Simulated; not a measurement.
Gap of a bare PbS wire along [100], square section, 18 atoms a period at several levels, all on one geometry.

Levels: PBE (plane waves to 420 eV, PAW); PBE with spin-orbit coupling; r2SCAN (plane waves to 500 eV, PAW); HSE06. Unmarked values and the geometry are of the first. Mesh 1×1×6. No spin polarisation. One-dimensional cell, images about 11 Å apart. An idealised model, cut from the bulk lattice. Symmetry and one short period hold its shape; lower forms weren't sought. Values not marked SOC lack spin–orbit coupling. HSE06 ran on a 1×1×3 mesh and at PBE's edge points.

```csv
level,gap (eV)
PBE,1.34
PBE+SOC,0.51
r2SCAN,…
HSE06,1.93
```

Problem. Fill in the missing entries.

Solution. 
- r2SCAN, gap (eV): 1.59
